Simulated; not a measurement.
**What uniaxial strain ε_xx = +4.29 % does to MgS**

Base system: MgS in the rock salt structure (space group Fm-3m, No. 225; a = 5.230 Å). Axes: x, y, z lie along the cube axes.

Modification: uniaxial strain ε_xx = +4.29 %, all other strain components held at zero, atoms relaxed at fixed cell.

The values are results of PBE (plane waves to 420 eV, PAW, no spin-orbit coupling), not measurements. Γ-centred 11×11×11 mesh, Fermi–Dirac width 0.05 eV.

```tsv
quantity	base	changed	shift
volume per atom	17.88 Å³	18.65 Å³	+0.77 Å³
space group	Fm-3m (No. 225)	I4/mmm (No. 139)	–
energy relative to the base (free energy F)	0 meV/atom	+12 meV/atom	+12 meV/atom
pressure (mean of the normal stresses, compression positive)	0.00 GPa	-2.61 GPa	-2.616 GPa
band gap	2.76 eV	2.51 eV	-0.25 eV
gap character	–	indirect, Γ → X	–
electron mass	0.52 mₑ along k, 0.29 mₑ across (at X)	0.50 mₑ along k, 0.30 mₑ across (at X)	–
hole mass	–	0.22 mₑ along x, 1.1 mₑ across (at Γ)	–
valence-band top at Γ (three highest levels, from the VBM)	0.00, 0.00, 0.00 eV	0.00, -0.17, -0.17 eV	–
valley order (the lowest conduction-band minima on the path, energy above the VBM, named in the base's zone)	X along ⟨100⟩ 2.76 eV; Γ 3.60 eV	X along [010] 2.51 eV; X along [100] 2.71 eV; Γ 3.18 eV	–
stress (xx, yy, zz, yz, xz, xy; compression positive)	–	(-4.59, -1.62, -1.62, 0.00, 0.00, 0.00) GPa	–
```

Effective masses come from finite differences of ±0.01 Å⁻¹. Along k means along the line from Γ to the band edge. No phonon test of stability was made. Labels are those of the standard path for the cell's own space group.

The program is a quantum-chemistry and plane-wave code.
